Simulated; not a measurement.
By hand: formation energy of BiB (zinc blende, F-43m) from the elements

Subject: the formation energy of BiB (zinc blende, F-43m) from the elements. Reaction: B (R-3m) + Bi (R-3m) → BiB (zinc blende). The sign is products less reactants. The value is per atom of the solid.

BiB (zinc blende, F-43m), 2 atoms in the cell; this is a structure built by hand that this text hasn't matched to a measured one. Conventional cell: a = b = c = 5.523 Å, α = β = γ = 90.00°.

Setting: static, neutral cells (PAW) whose structures rest at the PBE level. The program runs with its default PAW set. Other levels take these structures, unless marked own geometry. A dispersion term (D3(BJ), or D4 for r2SCAN) was computed beside these levels and is taken off wherever the name lacks it. Spin-orbit coupling is left out.

Total energies of the cells in eV, at zero smearing width. They compare only within one column; the weights balance every element.

| cell | atoms | weight | PBE | r2SCAN (own geometry) |
|---|---|---|---|---|
| BiB (zinc blende) | 2 | +12 | -12550.87685 | -12566.08563 |
| B (R-3m) | 12 | −1 | -1870.97243 | -1878.64800 |
| Bi (R-3m) | 2 | −6 | -24793.09826 | -24822.11137 |

PBE: 12 × (-12550.87685) − (-1870.97243) − 6 × (-24793.09826) = 19.040 eV; dividing by 24 atoms gives 0.79 eV/atom.

r2SCAN (own geometry): 12 × (-12566.08563) − (-1878.64800) − 6 × (-24822.11137) = 18.289 eV; dividing by 24 atoms gives 0.76 eV/atom.

What follows from the PBE value: A formula unit of BiB has 2 atoms, so it forms with 0.7933 × 2 = 1.587 eV, or 153.1 kJ/mol at 96.485 kJ/mol per eV.
